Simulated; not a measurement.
The parent structure is ZrSe2 in the fluorite structure (space group Fm-3m, No. 225; a = 6.508 Å). Axes: x, y, z lie along the cube axes.

Method: PBEsol, no SOC.

One change was made to it. Results:

The volume per atom falls by 0.02 Å³ (22.96 Å³ → 22.94 Å³); the largest internal atomic displacement is 0.061 Å; the energy falls by 2.5 meV/atom; the band gap is still zero; the space group becomes Immm (No. 71) (base: Fm-3m (No. 225)).

**Question.** Which of these changes matches the shifts?
A. uniaxial strain ε_zz = −5.28 %
B. uniaxial strain ε_zz = +0.37 %
C. isotropic strain −1.06 %
D. tensor shear ε_yz = +2.11 %
E. tensor shear ε_yz = +3.09 %

**Answer.** E, tensor shear ε_yz = +3.09 %. For comparison, the energy relative to the base in the other runs: uniaxial strain ε_zz = −5.28 % gives +33 meV/atom; isotropic strain −1.06 % gives +6.9 meV/atom; uniaxial strain ε_zz = +0.37 % gives +0.2 meV/atom; tensor shear ε_yz = +2.11 % gives -1.2 meV/atom.

For a metal this mesh is rough: anisotropic stresses are uncertain by several tenths of a GPa, and small strain energies follow. Relaxations can't break the symmetry they start with, and phonons were not computed. Fluorite ZrSe2 is a hypothetical structure: the real compound is layered (CdI2 type).
